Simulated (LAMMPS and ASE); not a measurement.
Interatomic potentials scored against PBE on 5 thermal frames of GeSi3 melt or glass, 128 atoms, from DFT MD at 800 K and 0 GPa (started from the quench; by its diffusion the run was a supercooled liquid, far below the alloy's melting range).

Reference: DFT, PBE, plane waves, the unnamed code's default PAW set, run with the unnamed code at one k-point, whose own sampling error enters the misses (most for metals); rms force 0.60 eV/Å, static pressure -0.8 GPa, which carries the basis error of a finite cutoff. Potentials ran in LAMMPS and ASE. The MPtrj networks were trained on PBE and PBE+U, and their training set holds relaxations of crystals, many of these compositions among them. Potentials trained on another functional, or fitted to measurement, also carry the gap between that and the reference.

- SiCGe.tersoff-Si(D)-Ge: classical MD, LAMMPS pair style tersoff, file SiCGe.tersoff (SiCGe.tersoff-Si(D)-Ge)
- CHGNet 0.3.0: CHGNet 0.3.0, trained on MPtrj (PBE and PBE+U)
- SevenNet-0: SevenNet-0, trained on MPtrj
- CHGNet r2SCAN: CHGNet transfer-learned on r2SCAN data
- SevenNet-l3i5: SevenNet-l3i5, trained on MPtrj

```json
[
 {"potential": "SevenNet-l3i5", "force RMSE (eV/Å)": "0.23", "RMSE over rms force": "0.38", "force correlation": "0.94", "relative energy RMSE (meV/atom)": "3.5", "static pressure miss (GPa)": "-0.2"},
 {"potential": "SevenNet-0", "force RMSE (eV/Å)": "0.24", "RMSE over rms force": "0.40", "force correlation": "0.93", "relative energy RMSE (meV/atom)": "5.9", "static pressure miss (GPa)": "+0.1"},
 {"potential": "CHGNet 0.3.0", "force RMSE (eV/Å)": "0.29", "RMSE over rms force": "0.47", "force correlation": "0.91", "relative energy RMSE (meV/atom)": "5.6", "static pressure miss (GPa)": "+0.2"},
 {"potential": "CHGNet r2SCAN", "force RMSE (eV/Å)": "0.38", "RMSE over rms force": "0.63", "force correlation": "0.80", "relative energy RMSE (meV/atom)": "8.3", "static pressure miss (GPa)": "-2.1"},
 {"potential": "SiCGe.tersoff-Si(D)-Ge", "force RMSE (eV/Å)": "1.8", "RMSE over rms force": "3.06", "force correlation": "0.66", "relative energy RMSE (meV/atom)": "32", "static pressure miss (GPa)": "-9.4"}
]
```
